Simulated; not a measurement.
## Phonon-limited transport in RhGe (P2_13)

Consider the following.

```
CELL_PARAMETERS angstrom
      4.84333     0.00000     0.00000
      0.00000     4.84333     0.00000
      0.00000     0.00000     4.84333
ATOMIC_POSITIONS crystal
  Ge 0.16163 0.33837 0.66163
  Ge 0.33837 0.66163 0.16163
  Ge 0.66163 0.16163 0.33837
  Ge 0.83837 0.83837 0.83837
  Rh 0.86859 0.63141 0.36859
  Rh 0.63141 0.36859 0.86859
  Rh 0.36859 0.86859 0.63141
  Rh 0.13141 0.13141 0.13141
```

Calculation: PBEsol, DFPT electron-phonon coupling, linearised Boltzmann equation (plane waves, PAW, scalar-relativistic). Cell: relaxed with this functional, without spin-orbit coupling.

```yaml
resistivity at 300 K: 64 μΩ·cm
density of states at the Fermi level: 0.61 states/(eV·spin·cell)
drude_plasma_energy: 1.54 eV
Hall coefficient at 300 K: -196 ×10⁻¹¹ m³/C
```

A metal at this level (no band gap). Only scattering by harmonic phonons is included (no impurities, grain boundaries, electron-electron scattering or thermal expansion). Spin-orbit coupling is left out. Few carriers conduct, so the values hang on small band overlaps. Halving the electron mesh (20x20x20) moves the resistivity by up to 5 % at 300 K. Smearing 0.20 eV; phonons on a 3x3x3 q mesh, which this run doesn't test and which matters most at low temperature.

Computed structure with no diffraction record at hand here (it may be known, metastable or hypothetical): RhGe (P2_13).
